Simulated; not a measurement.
Functionals compared on the (110) surface of zinc-blende AlN (a metastable polymorph) in its 1x1 cell (cut with top plane Al + N, bottom plane Al + N), outermost plane spacing 1.56 Å in the ideal cut, in the program (plane waves, PAW). The structure was relaxed with PBE; the other rows are single points on it, each with its references at the same level. Cutoff 420 eV (500 eV for r2SCAN). Ionisation potential less electron affinity is the bulk band gap; PBE's edges come from a band calculation, the others move with the bulk's levels on the slab's mesh. HSE06 used the coarser mesh 5x4x1.

Set-up: 16 atoms, Al8N8, 10.9 Å thick at the start; mesh 8x6x1; 0.025 eV smearing; dipole correction on; all atoms relaxed; symmetry of the start imposed; no spin, no spin-orbit, no U. These notes are the PBE run's.

A dash marks a value that is undefined for that row or was read on another mesh.

```json
[
 {"functional": "PBE", "surface energy (J/m²)": "2.22", "ionisation potential (eV)": "6.18", "electron affinity (eV)": "2.86", "gap of the slab on its k-mesh (eV)": "2.66", "highest filled level below the top vacuum level (eV)": "5.65", "rough cost of the single point": "–"},
 {"functional": "LDA", "surface energy (J/m²)": "2.51", "ionisation potential (eV)": "6.49", "electron affinity (eV)": "3.26", "gap of the slab on its k-mesh (eV)": "2.65", "highest filled level below the top vacuum level (eV)": "5.95", "rough cost of the single point": "about 40 core-seconds (a rough figure)"},
 {"functional": "PBEsol", "surface energy (J/m²)": "2.39", "ionisation potential (eV)": "6.23", "electron affinity (eV)": "3.04", "gap of the slab on its k-mesh (eV)": "2.65", "highest filled level below the top vacuum level (eV)": "5.71", "rough cost of the single point": "roughly 40 core-seconds"},
 {"functional": "RPBE", "surface energy (J/m²)": "___", "ionisation potential (eV)": "___", "electron affinity (eV)": "___", "gap of the slab on its k-mesh (eV)": "___", "highest filled level below the top vacuum level (eV)": "___", "rough cost of the single point": "roughly 40 core-seconds"},
 {"functional": "r2SCAN", "surface energy (J/m²)": "2.47", "ionisation potential (eV)": "6.44", "electron affinity (eV)": "2.52", "gap of the slab on its k-mesh (eV)": "3.18", "highest filled level below the top vacuum level (eV)": "5.88", "rough cost of the single point": "very roughly 80 core-seconds"},
 {"functional": "HSE06", "surface energy (J/m²)": "2.40", "ionisation potential (eV)": "6.95", "electron affinity (eV)": "2.41", "gap of the slab on its k-mesh (eV)": "–", "highest filled level below the top vacuum level (eV)": "–", "rough cost of the single point": "around 7 core-minutes (rough)"}
]
```

### Question
What belongs in the gaps?

### Answer

- RPBE, surface energy (J/m²): 2.07
- RPBE, ionisation potential (eV): 6.04
- RPBE, electron affinity (eV): 2.68
- RPBE, gap of the slab on its k-mesh (eV): 2.70
- RPBE, highest filled level below the top vacuum level (eV): 5.51

The program is an electronic-structure code.
